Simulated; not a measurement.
A run: Na2CO3; PBE (PAW; 420 eV plane waves; no spin-orbit coupling).

Input:

Input:
```yaml
crystal:
  lattice:
    - [5.2755067335, 0, 0]
    - [-2.6377533668, 4.5687228491, 0]
    - [0, 0, 6.3550931004]
  atoms:
    - { symbol: Na, position: [0.3333333333, 0.6666666667, 0.25] }
    - { symbol: Na, position: [0.6666666667, 0.3333333333, 0.75] }
    - { symbol: Na, position: [0, 0, 0.5] }
    - { symbol: Na, position: [0, 0, 0] }
    - { symbol: C, position: [0.6666666667, 0.3333333333, 0.25] }
    - { symbol: C, position: [0.3333333333, 0.6666666667, 0.75] }
    - { symbol: O, position: [0.8085485076, 0.6170970152, 0.25] }
    - { symbol: O, position: [0.1914514924, 0.3829029848, 0.75] }
    - { symbol: O, position: [0.1914514924, 0.8085485076, 0.75] }
    - { symbol: O, position: [0.8085485076, 0.1914514924, 0.25] }
    - { symbol: O, position: [0.3829029848, 0.1914514924, 0.25] }
    - { symbol: O, position: [0.6170970152, 0.8085485076, 0.75] }
basis: { ecutwfc: 420, ecutrho_ratio: 4, xc_grid: 2, fft_grid_basis: typed }
kpoints: { mp_grid: { grid: [6, 6, 4] } }
hamiltonian:
  xc: pbe
  dispersion: none
  pseudopotentials: { kind: paw }
scf: { occupations: { method: fermi_dirac, width: 0.05 }, convergence: { dr2_threshold: 0.0000000012 } }
output: { forces: true, stress: true }
checkpoint: { write: state.ck, write_every: 1000 }
```

Output (explanatory and most iteration lines left out):

```
Pseudopotential: Na, paw, valence charge 9
Pseudopotential: C, paw, valence charge 4
Pseudopotential: O, paw, valence charge 6
Crystal: 12 atoms, lattice volume = 153.173 Å³
Basis set: ecut = 420 eV, 3015 PW (Γ), exchange–correlation on 72×72×90 points (8 copies of the dense FFT grid, shifted against one another)
Bands: 52, of which v1, the nominal top of the filled ones, is band 40 counted from 1 (39 counted from 0)
Symmetry: 24 space group operations
Space group: P63/mmc (ITA 194), of the structure as read, at distance tolerance 5.4e-5 Å
k-points: 21 of 144
Functional: x = pbe(κ = 0.804, μ = 0.2195149727645171), c = pbe(β = 0.06672455060314922)
SCF iter   1: F=—  HF=-9857.952294 eV  |F-HF|=—  |Δ(HF+E_count)|=         —  Δρ=1.16e-3  dr2=9.69e-4  ethr=1.77e-3  ⟨swp⟩=6.1  Hψ=4409  notcnv=0  defer=15
SCF iter   2: F=—  HF=-9857.952243 eV  |F-HF|=—  |Δ(HF+E_count)|=   5.06e-5  Δρ=6.08e-4  dr2=2.45e-4  ethr=1.21e-6  ⟨swp⟩=2.7  Hψ=2150  notcnv=0  defer=54
SCF 1 converged in 8 iterations: F = -9857.953156 eV  dr2 = 5.43e-11
SCF converged after 8 iterations
Free energy (F): -9857.953156 eV
Internal energy: -9857.953156 eV  (E = F + TS)
E sigma→0 (E₀):  -9857.953156 eV
Fermi energy:    4.975372 eV
--- Forces (eV/Å), atoms counted from 1 ---
  atom   1  Na     0.00000000    -0.00000000     0.00000000
  atom   2  Na    -0.00000000     0.00000000     0.00000000
  atom   3  Na     0.00000000     0.00000000     0.00000000
  atom   4  Na    -0.00000000    -0.00000000     0.00000000
  atom   5  C      0.00000000    -0.00000000     0.00000000
  atom   6  C     -0.00000000     0.00000000     0.00000000
  atom   7  O     -0.00000000     0.00031903     0.00000000
  atom   8  O      0.00000000    -0.00031903     0.00000000
  atom   9  O     -0.00027629     0.00015952     0.00000000
  atom  10  O      0.00027629    -0.00015952     0.00000000
  atom  11  O     -0.00027629    -0.00015952     0.00000000
  atom  12  O      0.00027629     0.00015952     0.00000000
--- Stress (GPa, compression-positive) ---
       -0.001118      -0.000000       0.000000
       -0.000000      -0.001118       0.000000
        0.000000       0.000000       0.003701
  P = ⅓ Tr σ = 0.0005 GPa (0.005 kbar)
```

Stability against distortions was not tested. The cell is Na2CO3 (space group P6_3/mmc, No. 194; a cell from a computed database, its experimental status unchecked).
